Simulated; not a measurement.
Reference: HfW2 (Fd-3m), PBEsol, DFPT electron-phonon coupling, linearised Boltzmann equation (plane waves, PAW, scalar-relativistic); geometry: relaxed with this functional, without spin-orbit coupling.

```xyz
6
Lattice="0.0000 3.7707 3.7707 3.7707 0.0000 3.7707 3.7707 3.7707 0.0000" Properties=species:S:1:pos:R:3 pbc="T T T"
Hf     3.7707     3.7707     3.7707
Hf     5.6561     5.6561     5.6561
W      0.9427     0.9427     0.9427
W      0.9427     2.8281     2.8281
W      2.8281     2.8281     0.9427
W      2.8281     0.9427     2.8281
```

- resistivity at 300 K: 11.0 μΩ·cm
- mean free path at 300 K: 15.3 nm
- electron-phonon coupling λ: 0.21
- logarithmic mean phonon energy: 16.4 meV

Question: Swap Hf for Zr, keeping the structure type. How do these values move?

Answer: ZrW₂ (Fd-3m): volume per atom 17.9 to 18.1 Å³; resistivity at 300 K stays about the same (11.0 μΩ·cm to 11.6 μΩ·cm); mean free path at 300 K stays about the same (15.3 nm to 14.2 nm); electron-phonon coupling λ stays about the same (0.21 to 0.22); logarithmic mean phonon energy stays about the same (16.4 meV to 17.4 meV).

Moves up to 8 % count as about the same. Metals; harmonic phonons alone scatter; means over directions. The mean free path is weighted by the current that each state carries. Halving the electron mesh moves these values by up to 6 %; q meshes are mostly untested. Spin-orbit coupling is left out.

Formula and space group known from diffraction (Crystallography Open Database), not checked to be the room-temperature form: HfW2 (Fd-3m), ZrW2 (Fd-3m). The missing spin-orbit coupling matters most for HfW2 (Fd-3m), ZrW2 (Fd-3m).
